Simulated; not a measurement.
The starting structures come from a database of crystals and need not be the phases stable at ambient conditions.

 Where the default PAW files enter, the runs use the earlier of the program's two default sets.

Tunnelling through a barrier is set by its complex band structure: the current falls as exp(−2κd) with the smallest κ.

Consider the following.

```
FeSbSe
1.0
    6.09303     0.00000     0.00000
    0.00000     6.20110     0.00000
    0.00000    -2.46126     5.70076
Fe Sb Se
4 4 4
Direct
  0.00859   0.29042   0.29781
  0.99141   0.70958   0.70219
  0.50859   0.70958   0.20219
  0.49141   0.29042   0.79781
  0.63790   0.14317   0.37498
  0.36210   0.85683   0.62502
  0.13790   0.85683   0.12502
  0.86210   0.14317   0.87498
  0.36171   0.35376   0.17194
  0.63829   0.64624   0.82806
  0.86171   0.64624   0.32806
  0.13829   0.35376   0.67194
```

Space group of this cell: P2_1/c. The cell is taken as given.

Transport runs along the normal of the first two printed cell vectors.

No gap correction and no spin-orbit coupling; mid-gap values are interpolated between computed energies.

Estimate the band gap and the smallest decay constant κ at mid-gap that r2SCAN run with an electronic-structure code returns for this system.

Gap 0.73 eV on a 6×6×6 mesh; κ = 0.161 1/Å, at (0.000, 0.333) of the in-plane reciprocal vectors. At the zone centre, at the nearest computed energy, the slowest state has κ = 0.25 1/Å.
